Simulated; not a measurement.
For B4C3 (model structure, started from the Al4C3 type, R-3m, No. 166, 7 atoms in the cell), LDA (plane waves, PAW) gives:

- equilibrium lattice constant a: 2.684 Å
- c axis length: 20.596 Å
- cohesive energy: 7.70 eV/atom
- band gap: 1.05 eV

Q: What does r²SCAN (PAW) give for the same quantities?

A: 
- lattice constant a: 2.703 Å (goes up by 0.7 %)
- lattice parameter c: 21.128 Å (goes up by 2.6 %)
- cohesive energy: 6.53 eV/atom (drops by 1.17 eV/atom)
- band gap: 1.04 eV (stays essentially unchanged)

Changes are worked out from the printed values.

Unless a cell is named, each level is at its own relaxed cell (LDA 6.12, r²SCAN 6.37 Å³/atom).

Density-functional gaps are differences of (generalised) Kohn–Sham levels.

Caveats: under r²SCAN, a cell relaxed at 2 % more volume stretches along c while a shrinks, so a bulk modulus from cells at ±2 % in volume would not be the stiffness at equilibrium, and none is given. The program's density-functional and Hartree–Fock values are scalar-relativistic unless marked +SOC, with PAW data made under PBE.

A model structure was made by putting elements into a prototype or built by hand; it is no filed structure, need not be a known phase, and can be a saddle point held by its symmetry.
